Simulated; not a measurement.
Base system: NaF in the rock salt structure (space group Fm-3m, No. 225; a = 4.629 Å). Axes: x, y, z lie along the cube axes.

The values are results of plane-wave PAW DFT at the PBEsol level (unnamed code 420 eV), spin-orbit coupling left out, not measurements.

Modification: uniaxial strain ε_zz = −3.00 %, all other strain components held at zero; the atoms relax in the strained cell.

Task: Predict the stress tensor and what it implies for the stiffness.

Result: Stress of the strained cell less that of the base (GPa, compression positive):
```
   0.71    0.00    0.00
   0.00    0.71    0.00
   0.00    0.00    3.73
```

Then −Δσ_ii/ε with ε = -0.0300 gives secant stiffness values (nonlinear terms included at this strain): C33 ≈ 124 GPa, C13 ≈ 24 GPa and C23 ≈ 24 GPa.

As a check, the harmonic strain energy −½ V₀ Δσ:ε is 4.3 meV/atom; the computed energy rise is 4.1 meV/atom.

No phonon test of stability was made.
